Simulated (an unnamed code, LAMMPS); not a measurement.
**Σ29 (001) twist, annealed from start 1, in Ge (diamond structure)**

Cell 21.94 × 21.94 × 28.82 Å, Ge528, 528 atoms. Prepared with Tersoff's 1989 multicomponent potential (SiCGe.tersoff) (LAMMPS): 40 ps at 1300 K, cooling over 40 ps and minimisation with the cell free along the normal, at the potential's lattice parameter; then scaled to the PBE one. 

That structure was relaxed on with PBE, support functions at accuracy medium on the grid of 370 eV in the unnamed code. Basis: localised support functions (accuracy medium) on a full density matrix. k-points: zone centre alone; occupations: Fermi-Dirac, 0.020 eV; spin polarisation not allowed. Scalar-relativistic, no spin-orbit coupling.

Geometry partly relaxed: the largest remaining force component is 0.182 eV/Å.

### Question
What does DFT change in the classical structure?

### Answer
The energy falls by 23.2 meV an atom over 14 steps; atoms move by 0.275 Å root mean square, 1.22 Å at most.
```tsv
quantity	classical minimum	after DFT steps
2-fold atoms (%)	0.4	0.2
3-fold atoms (%)	5.7	4.5
4-fold atoms (%)	90.5	92.2
5-fold atoms (%)	3.4	3.0
spread of bond angles (°)	10.3	11.1
energy over the crystal(s), each by its own level (eV/atom)	0.223	0.146
```
